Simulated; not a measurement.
B_Ca+V_O in rock-salt CaO (start: the Ca site; O 2.42 Å away; 64-site cell, 2×2×2 shifted sampling). These are PBE, PAW (plane waves to 420 eV) values and carry that method's errors. Total energies of the localised charge states, counted from that of charge +2, and their image corrections (point charge with alignment); the host's valence-band maximum lies at 7.525 eV on the cells' energy zero and its gap is 3.66 eV.

```
charge         moment (μB)  E − E(first) (eV)  correction (eV)
------  ------------------  -----------------  ---------------
+2                     1.0              0.000           -0.034
+1      not spin-polarised             11.218           -0.136
0                      1.0             21.464            0.000
```

### Question
Derive the transition levels above the valence-band maximum and say which of them are thermodynamic.

### Answer
A level is the Fermi energy at which two charges have equal formation energy: ε(q/q′) = [E(q′) + corr(q′) − E(q) − corr(q)] / (q − q′) − E_VBM.
ε(+2/+1) = [(11.218 + -0.136) − (0.000 + -0.034)] / 1 − 7.525 = 3.59 eV
ε(+1/0) = [(21.464 + 0.000) − (11.218 + -0.136)] / 1 − 7.525 = 2.86 eV
Charge +1 lies above the lower envelope where its neighbours cross, so the level that counts is ε(+2/0) = [(21.464 + 0.000) − (0.000 + -0.034)] / 2 − 7.525 = 3.22 eV.
Thermodynamic levels at least 0.1 eV inside the gap: (+2/0) at 3.22 eV. They hold to tenths of an eV in this cell. Charges with a result: +2, +1, 0, −1. Others weren't obtained, and one of them could lie lower, also by skipping a charge. At charge −1 the carrier sat in host band states, shallow at most. The geometries come from one start. Flagged in the runs: a strain field that reaches the edge of the cell.
